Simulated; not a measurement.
**(CsSnBr3)7/(CsGeI3)3 cubic perovskite (001) superlattice on CsSnBr3 (CsSnBr3 and CsGeI3 held in this type, which need not be the stable form; untilted, as the cell's symmetry holds it, where a distortion can lie lower; ending in P4mm with a mean c/a of 1.01, so no longer cubic)**

A (001) superlattice of 7 unit cells of CsSnBr3 and 3 of CsGeI3 (both in the cubic perovskite type), in-plane lattice that of CsSnBr3; the cell holds Cs10Br21Sn7I9Ge3 (CsSnBr3 and CsGeI3 held in this type, which need not be the stable form; untilted, as the cell's symmetry holds it, where a distortion can lie lower; ending in P4mm with a mean c/a of 1.01, so no longer cubic).

Level of theory: PBE (plane waves to 420 eV, PAW). Scalar-relativistic, without spin–orbit coupling; with elements this heavy it can move edges by tenths of an eV. Its k-point mesh 5×5×1, Fermi–Dirac width 0.01 eV.

| Quantity | Result |
|---|---|
| period | 59.38 Å |
| in-plane lattice vector | 5.890 Å |
| strain of bulk CsGeI3 held on this lattice, in plane and along the normal | -1.64 %, then +0.65 % |
| PBE gap of the superlattice over the mesh and listed points off it | 0.42 eV |

```
CELL_PARAMETERS angstrom
      5.89000     0.00000     0.00000
      0.00000     5.89000     0.00000
      0.00000     0.00000    59.38099
ATOMIC_POSITIONS crystal
  Cs 0.00000 0.00000 0.00144
  Br 0.50000 0.50000 0.99899
  Sn 0.50000 0.50000 0.04847
  Br 0.50000 0.00000 0.04929
  Br 0.00000 0.50000 0.04929
  Cs 0.00000 0.00000 0.09844
  Br 0.50000 0.50000 0.09809
  Sn 0.50000 0.50000 0.14768
  Br 0.50000 0.00000 0.14778
  Br 0.00000 0.50000 0.14778
  Cs 0.00000 0.00000 0.19737
  Br 0.50000 0.50000 0.19728
  Sn 0.50000 0.50000 0.24691
  Br 0.50000 0.00000 0.24690
  Br 0.00000 0.50000 0.24690
  Cs 0.00000 0.00000 0.29658
  Br 0.50000 0.50000 0.29651
  Sn 0.50000 0.50000 0.34614
  Br 0.50000 0.00000 0.34610
  Br 0.00000 0.50000 0.34610
  Cs 0.00000 0.00000 0.39589
  Br 0.50000 0.50000 0.39575
  Sn 0.50000 0.50000 0.44534
  Br 0.50000 0.00000 0.44528
  Br 0.00000 0.50000 0.44528
  Cs 0.00000 0.00000 0.49544
  Br 0.50000 0.50000 0.49502
  Sn 0.50000 0.50000 0.54442
  Br 0.50000 0.00000 0.54426
  Br 0.00000 0.50000 0.54426
  Cs 0.00000 0.00000 0.59528
  Br 0.50000 0.50000 0.59430
  Sn 0.50000 0.50000 0.64336
  Br 0.50000 0.00000 0.64263
  Br 0.00000 0.50000 0.64263
  Cs 0.00000 0.00000 0.69525
  I  0.50000 0.50000 0.69687
  Ge 0.50000 0.50000 0.74797
  I  0.50000 0.00000 0.74734
  I  0.00000 0.50000 0.74734
  Cs 0.00000 0.00000 0.79844
  I  0.50000 0.50000 0.79870
  Ge 0.50000 0.50000 0.84976
  I  0.50000 0.00000 0.84961
  I  0.00000 0.50000 0.84961
  Cs 0.00000 0.00000 0.90016
  I  0.50000 0.50000 0.90052
  Ge 0.50000 0.50000 0.95180
  I  0.50000 0.00000 0.95199
  I  0.00000 0.50000 0.95199
```
